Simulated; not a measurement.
Cell and atoms of amorphous Si28O56 on silicon (001): The first 64 atoms are the crystal; the cell repeats, so the film has two interfaces. The lateral cell is the crystal's; the film's thickness and make-up were set by hand, and it can trade atoms with the crystal's faces.

The film was packed at random, melted and quenched by ab initio MD while the crystal's atoms were held, annealed with the faces free, and all was then relaxed with DFT. The hot cell started wider than the set density and was brought back towards it in steps. It is a model cell: composition and starting density were chosen by hand. No dispersion term was used.

```
O14Si23
1.0
   10.94000     0.00000     0.00000
    0.00000    10.94000     0.00000
    0.00000     0.00000    22.81288
Si O
92 56
Cartesian
  1.39896   1.72302   0.13154
  3.56085   3.91156  22.65977
  0.93091   6.71674   0.18419
  3.78121   9.08321  22.74173
  7.14250   1.25082   0.46598
  9.89693   4.42460   0.83941
  6.57470   6.53845   0.15055
  9.45547   9.33535   0.36561
  0.08323   2.67737   1.83808
  2.67626  10.79903   1.23296
 10.80542   8.07241   1.75228
  2.72771   5.51951   1.38617
  5.36742   2.22087   1.59533
  8.46064  10.86921   1.76554
  5.38948   8.18358   1.45476
  8.04809   5.49241   1.68960
  1.48173   4.18472   2.99753
  3.91098   1.04513   2.92367
  1.37144   9.51086   2.80925
  4.14637   6.77642   2.88280
  6.93567   4.22715   3.28782
  9.66754   1.30242   3.17213
  6.88433   9.48336   2.91303
  9.50186   6.75823   3.13213
  0.11960  10.78791   4.35524
  2.80820   2.66276   4.29572
  0.02492   5.41628   4.41695
  2.71697   8.10731   4.21689
  5.46856  10.82943   4.29624
  8.21677   2.64281   4.44749
  5.49566   5.58999   4.51117
  8.16676   8.18797   4.45096
  1.44061   1.24800   5.65286
  4.16367   4.03963   5.70862
  1.41932   6.79600   5.76696
  4.09728   9.43951   5.59257
  6.80165   1.28699   5.77254
  9.57447   4.04428   5.72361
  6.81380   6.91997   5.91652
  9.67950   9.46220   5.77343
 10.92089   2.55945   6.91057
  2.78767  10.76640   7.00140
  0.10141   8.11321   7.24301
  2.77384   5.33961   7.11297
  5.49159   2.72893   7.17824
  8.23908  10.83080   7.07947
  5.32409   8.25009   7.18981
  8.25045   5.45823   7.11243
  1.38005   3.79431   8.27880
  4.08280   1.20323   8.36502
  1.50023   9.52309   8.60873
  4.05322   6.76168   8.56900
  6.81295   4.20967   8.55488
  9.59981   1.30129   8.39274
  6.92748   9.43202   8.47364
  9.64402   6.70928   8.55373
  0.44900   0.40752   9.69046
  2.35913   2.12946   9.67612
 10.73670   4.82327   9.64941
  2.67226   7.99116  10.14609
  5.90065   0.33809   9.52926
  8.32108   2.84462   9.69062
  6.15070   6.31368   9.68264
  8.01251   7.82390   9.83395
  9.83735   0.00993  19.33473
  1.88279   3.71194  18.42744
  5.73330   5.30829  21.02212
  4.29137   5.85353  18.32912
  5.57404  10.00230  21.46188
  8.61066   5.90342  15.64747
  0.21467   5.84629  17.01314
  3.18801   1.84540  16.20564
 10.44742   8.58806  21.18367
  5.47286   6.19034  16.12287
  6.66762   1.78921  11.13598
  2.08306   8.25377  17.99878
  4.79684   7.51878  12.23094
  6.74312   0.49616  19.21647
  7.92131   8.05393  21.92888
  4.08381   5.59145  13.33192
  9.11140   8.85637  14.50244
  1.25087   5.93542  12.05545
 10.77486   1.99004  20.25481
  9.87121   0.29017  16.16640
  5.99956   9.01347  14.73365
  4.73758   3.14585  11.41183
  0.91607   1.75395  14.33944
  5.11835   0.52151  16.52217
 10.32054  10.79420  12.60991
  7.91666   1.44087  14.09614
 10.77014   4.71809  14.26833
  7.86522   2.94244  20.76334
  0.79980   7.57781  21.53867
  8.51219   1.03488  15.61309
  0.68921   4.77219  18.12863
  0.90467   4.87553  10.88638
  6.69570   8.82600  21.13947
  9.51081   5.94524  17.02063
  8.20136  10.71236  19.49754
 10.60207  10.71867  11.02151
  2.28400   2.79441  17.14179
  9.90708   9.67360  15.67023
  9.12713   7.61283  20.84649
  5.79077   6.58140  11.31312
  4.76491   4.23162  12.61910
  9.51418   3.86914  10.27208
  7.56786   9.37167  14.46472
  8.98360   7.27196  14.81362
  5.64674   7.82001  15.80334
  4.50953   5.54081  14.92715
  0.33890   1.38982  21.71611
  4.83435   2.09379  15.99527
  7.07572   4.37029  20.79448
  0.72987   0.58466  13.20975
  6.35819   0.22176  22.30676
  0.32032   3.20757  13.85169
  6.29528   0.44850  17.63700
  7.03715   5.64606  15.97724
  3.34546   7.19197  18.27698
 10.64930   9.61524  19.90796
  9.47478   3.05232  20.37486
  9.05801   0.81945  13.03158
  0.89744   7.29246  17.30497
  2.49859   1.86326  14.71935
  6.99979   2.04306  19.70557
  0.68901   5.26599  15.55087
 10.85869   5.36104  22.73066
  9.17941   4.67608  14.70031
  5.43210   8.62532  13.25429
  3.49624   0.36140  16.92384
  3.29047   4.55626  18.67934
  5.66047   3.57842   2.45948
  3.85916   8.45979  11.23007
  2.48281   5.44479  13.01604
  7.90549   2.36092  22.30322
  1.55580   7.32615  11.22678
  2.24659   2.99574  22.29261
  9.93560   9.27374  13.13373
 10.06122   0.21369  17.75100
 10.91599   5.84446  13.07616
  4.66644   2.78075   0.22892
  0.17162   1.21862  15.67902
  3.18860   2.73236  11.05841
  5.47184  10.73360  19.96824
  4.27134   4.61896  21.36096
  1.15827   2.72659  19.54814
  5.39693  10.40779  15.31149
  5.41302   5.98680  19.54239
```

Method: PBE, scalar-relativistic without spin-orbit coupling (plane waves to 420 eV, PAW). Sampling: a 2×2×1 Γ-centred mesh; Fermi-Dirac width 0.05 eV; no spin polarisation. On the 2D mesh stress components reach 1.0 GPa and force components 0.11 eV/Å. The crystal spans z = 22.7 to 10.1 Å across the cell's face (c = 22.8 Å).

Cooling (nominally 430 K/ps over its main leg) ran many orders faster than in experiment, which tends to leave more defects and strain. A cell of this size samples the disorder only roughly.

log10 of the states by slice (weights in the atoms' Voronoi cells, binned by the atoms' height, so slices without atoms are blank; states per eV and 1 Å slice, plus 0.01; Gaussian width 0.15 eV), x = z in Å, y = E - EF in eV:

```
|%@%%@@+@@%*#+*++*=#**##|
|%@%%@@+@@%*#+++++=#++##|
|%@%%@@+%@%*#++#+=*%=+##|
|%%%#@@+%@%*#++#+-=#==*#|
|%%%%@@+%%%*#=+*=::--=*#|
|%%##%%+%%%*#===:..:--**|
|#%##%%+%%#+#=--.. ::-**|
|*#**##=###+#=--:. ..:++|
|++++**=*##=#---.    .-=|
|#*=+*+:++*:+...    .--+|
|*+-=++.++#:*::-.    ::=|
|--::=+.++#:+:::      .-|
|=++-++:**%:=.-.     .=#|
|*#*+**-**#=*::=:. ..:+#|
|##**##=###+#:-+-:...-**|
|##**##=#%#+*::=:. :.-+*|
|#%##%%+%%%+*--=::-*:=*#|
|#%##%%+%@%+#-=+-=*%-+*#|
|#%%#%%+%@%+#-=+--=#-=##|
|#%%#%%*%@%*#=+*=::-=+##|
|%@%#@@*@@%*#+*#+===**##|
|%@%%@@*@@%*#*#*+=++####|
|%@%%@@*@@%*#+*++*****%#|
|%%%#@@*%%#*#+**#%%%*#%#|
|%%%#@@*%%###+%#%%@%#%%%|
|%%%#@@+%%##%+@@@%@%%%%%|
|%%%#%%+%%##%*@@@%@%@%@%|
|%%##%%+%%##@#@%@#@%@%@@|
|%##*##=#%##@#@@@#@%@@@@|
|%##*##=####@#@@@%@@@@@@|
|%##*##=###%@#@@@%@%@@@%|
|%#%*##=###%@#@@@%@%@@@@|
|%#%*##=###%@#@@@%@%@@@@|
|%##*##=###%@#@@@#@#%%%%|
|%##*##=###%@#@%@*%%%#%%|
|%##*##=####@#@%@#%%%#%%|
```
Scale: ten equal steps from -1.972 (start of ' ') to 0.9897 (end of '@'), in the order ' .:-=+*#%@'; x runs from 0.496 to 22.3, y from -6.00 (bottom) to 2.75 (top).

The film has filled gap states; no band offsets are read from this model.
